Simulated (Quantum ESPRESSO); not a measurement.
Input and output of a self-consistent single point for GaN (P6_3mc, 8 atoms in the cell) (Quantum ESPRESSO).

Method: RPBE, PseudoDojo standard norm-conserving (PBE) pseudopotentials (plane waves; Quantum ESPRESSO 7.5).

```
GaN
1.0
    3.24664     0.00000     0.00000
   -1.62332     2.81167     0.00000
    0.00000     0.00000    10.62867
Ga N
4 4
Direct
  0.00000   0.00000   0.00000
  0.00000   0.00000   0.50000
  0.66667   0.33333   0.75018
  0.33333   0.66667   0.25018
  0.00000   0.00000   0.81216
  0.00000   0.00000   0.31216
  0.66667   0.33333   0.56329
  0.33333   0.66667   0.06329
```

Reference input (self-consistent single point, DFT, PBEsol, plane waves, PseudoDojo standard norm-conserving (PBESOL) pseudopotentials): ecutwfc = 85 Ry; occupations = smearing; smearing = cold; degauss = 0.0073499 Ry; potentials = {Ga: Ga.upf, N: N.upf}; K_POINTS = automatic 6 6 2 0 0 0; conv_thr = 1e-10 Ry. This run's input differs from it in these lines:

```diff
@@ -16,2 +16,3 @@
    degauss = 0.0073499
+   input_dft = 'rpbe'
 /
```

Its files differ too (potentials: PseudoDojo standard norm-conserving (PBE)).

The program printed (abridged):

```
     Self-consistent Calculation

     iteration #  1     ecut=    85.00 Ry     beta= 0.70

     total energy              =    -694.56382096 Ry
     estimated scf accuracy    <       2.21815009 Ry

     iteration #  2     ecut=    85.00 Ry     beta= 0.70

     WARNING: integrated charge=    72.00044971, expected=    72.00000000

     total energy              =    -695.21489798 Ry
     estimated scf accuracy    <       2.23583250 Ry

     iteration #  3     ecut=    85.00 Ry     beta= 0.70

     negative rho (up, down):  1.206E-06 0.000E+00

     WARNING: integrated charge=    71.99976269, expected=    72.00000000

     total energy              =    -695.58042619 Ry
     estimated scf accuracy    <       0.02083471 Ry

   [... 9 blocks of this kind left out ...]

     iteration # 13     ecut=    85.00 Ry     beta= 0.70

     total energy              =    -695.59783077 Ry
     estimated scf accuracy    <          5.7E-10 Ry

     iteration # 14     ecut=    85.00 Ry     beta= 0.70
     End of self-consistent calculation

     the Fermi energy is    10.5680 ev

!    total energy              =    -695.59783077 Ry
     estimated scf accuracy    <          2.2E-11 Ry
     smearing contrib. (-TS)   =       0.00000000 Ry
     internal energy E=F+TS    =    -695.59783077 Ry

     convergence has been achieved in  14 iterations

     Forces acting on atoms (cartesian axes, Ry/au):

     atom    1 type  1   force =     0.00000000    0.00000000    0.00384176
     atom    2 type  1   force =     0.00000000    0.00000000    0.00384176
     atom    3 type  1   force =     0.00000000    0.00000000   -0.00070848
     atom    4 type  1   force =     0.00000000    0.00000000   -0.00070848
     atom    5 type  2   force =     0.00000000    0.00000000    0.00374545
   [... lines left out ...]

     Total force =     0.012378     Total SCF correction =     0.000019

          total   stress  (Ry/bohr**3)                   (kbar)     P=      -11.92
  -0.00006271   0.00000000   0.00000000           -9.23        0.00        0.00
   0.00000000  -0.00006271  -0.00000000            0.00       -9.23       -0.00
   0.00000000   0.00000000  -0.00011765            0.00        0.00      -17.31

   JOB DONE.
```

The run converged in 14 iterations. Against the reference run the pressure goes from -10.38 to -1.19 GPa, the largest force hardly changes (0.175 to 0.177 eV/Å) and the gap on the mesh goes from 1.387 to 1.558 eV. The full log also holds: “WARNING: integrated charge=    72.00044971, expected=    72.00000000”. The full log also holds: “WARNING: integrated charge=    71.99976269, expected=    72.00000000”.

The starting cell was generated: these elements placed on a structure prototype, without a prior relaxation; it need not be a known phase or ordering of this composition. Its lattice was rescaled by a random factor within 2.5 % of one.

Cost on one core of a shared machine: roughly 2 min.
